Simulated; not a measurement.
Slabs of growing thickness of the unreconstructed (100) surface of CoSi (top plane Co + Si, bottom plane Co + Si), cut through 10 bonds a cell: one cell (area 19.628 Å²), one k-mesh (9x9x1), Fermi-Dirac smearing 0.1 eV, no spin, all atoms relaxed, both faces alike. ε = E − N × (-2881.52 eV), an offset taken to keep the numbers short.

All values below come from PBE (plane waves to 420 eV, PAW).

```csv
atoms N,ε (eV),work function (eV)
12,3.842,4.58
20,3.367,4.57
28,2.845,4.57
36,2.323,4.57
52,1.278,4.57
68,?,4.58
```

Question: Fit ε = 2Aγ + N δ to the rows given, find the surface energy γ and predict ε for the thickest slab.

Answer: Least squares gives δ = -0.0644 eV an atom and an intercept of 4.637 eV, so γ = 4.637/(2 × 19.628) eV/Å² × 16.02 = 1.89 J/m². For N = 68: 4.637 + 68 × (-0.0644) = 0.258 eV; the run gave 0.233 eV, 0.025 eV from the prediction. Against a separate bulk run in a cell laid along the same planes the thickest slab gives γ = 1.91 J/m².
